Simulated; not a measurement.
Starting structure for H2O on the 1x1 (110) surface of bcc Ta, one in a 2x2 cell, started at the site 'hollow Ta-Ta-Ta'.

```xyz
19
Lattice="5.7487 0.0000 0.0000 -1.9162 5.4200 0.0000 0.0000 0.0000 26.5000" Properties=species:S:1:pos:R:3 pbc="T T T"
Ta     0.9581     1.3550     9.8356
Ta     0.0000     4.0650     9.8356
Ta     3.8325     1.3550     9.8356
Ta     2.8744     4.0650     9.8356
Ta     0.0000     0.0000    12.0695
Ta    -0.9581     2.7100    12.0695
Ta     2.8744     0.0000    12.0695
Ta     1.9162     2.7100    12.0695
Ta     0.9581     1.3550    14.4305
Ta     0.0000     4.0650    14.4305
Ta     3.8325     1.3550    14.4305
Ta     2.8744     4.0650    14.4305
Ta     0.0000     0.0000    16.6644
Ta    -0.9581     2.7100    16.6644
Ta     2.8744     0.0000    16.6644
Ta     1.9162     2.7100    16.6644
O      0.4791     1.6937    19.0244
H      1.0791     2.4637    19.1744
H      1.0791     0.9237    19.1744
```

Computed with PBE (plane waves to 420 eV, PAW).

Model: 19-atom slab, 6.8 Å thick at the start under the adsorbate (thin: gaps and levels are the slab's own), 5x5x1 mesh, Fermi-Dirac 0.1 eV, dipole correction, 8 atoms held, the rest relaxed; no symmetry held; no spin, no spin-orbit, no U, no dispersion correction. Held atoms (counted from 1): 1, 2, 3, 4, 5, 6, 7, 8.

Question: Which atoms move most when this structure relaxes, how far, and what energy is gained?

Answer: the energy falls by 0.54 eV. At the end it is bonded to Ta. In PBE it is, or lies within 0.03 eV of, the lowest of the starts that converged. Moves over a fifth of the largest (Å, atoms counted from 1):

| atom | Δx | Δy | Δz |
|---|---|---|---|
| H18 | -1.19 | 1.08 | 0.04 |
| H19 | -1.19 | 1.06 | 0.15 |
| O17 | -1.18 | 1.06 | 0.14 |

Path of the relaxation:

```csv
step,E − E_final (eV),largest force component (eV/Å)
1,0.541,0.503
3,0.348,0.390
5,0.195,0.687
7,0.099,0.157
8,0.068,0.194
10,0.021,0.195
12,0.002,0.158
14,0.000,0.026
```
